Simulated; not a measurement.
Point defects in TaC

Take a 24-atom supercell of TaC in the rock salt structure (space group Fm-3m, No. 225; a = 4.440 Å) at its relaxed geometry as the base.

One neutral defect a cell, atoms relaxed at fixed cell.

All numbers come from Kohn–Sham DFT with the PBEsol functional, run with PAW and 420 eV plane waves, without spin-orbit coupling.

```tsv
change	pressure	largest displacement of a host atom from its site in the perfect cell
perfect supercell	-0.1 GPa	–
Mo on a C site (Mo relaxed far off the site's centre)	22.2 GPa	0.48 Å
Li interstitial (started 1.92 Å from the nearest host atom), symmetric start	10.4 GPa	0.24 Å
Ge on a C site	16.0 GPa	(withheld)
Ta vacancy	(withheld)	(withheld)
```

Question: Complete the table.

Answer: 
- Ge on a C site, largest displacement of a host atom from its site in the perfect cell: 0.17 Å
- Ta vacancy, pressure: -3.3 GPa
- Ta vacancy, largest displacement of a host atom from its site in the perfect cell: 0.11 Å

The cell is small, so the values are those of an ordered compound at a high defect concentration; dilute-limit values will differ. Defects with a symmetric start kept the site's symmetry and may sit on a saddle; the others started slightly shaken. All final runs are without spin polarisation. An odd electron count without spin: LiTa12C12 and Ta11C12.
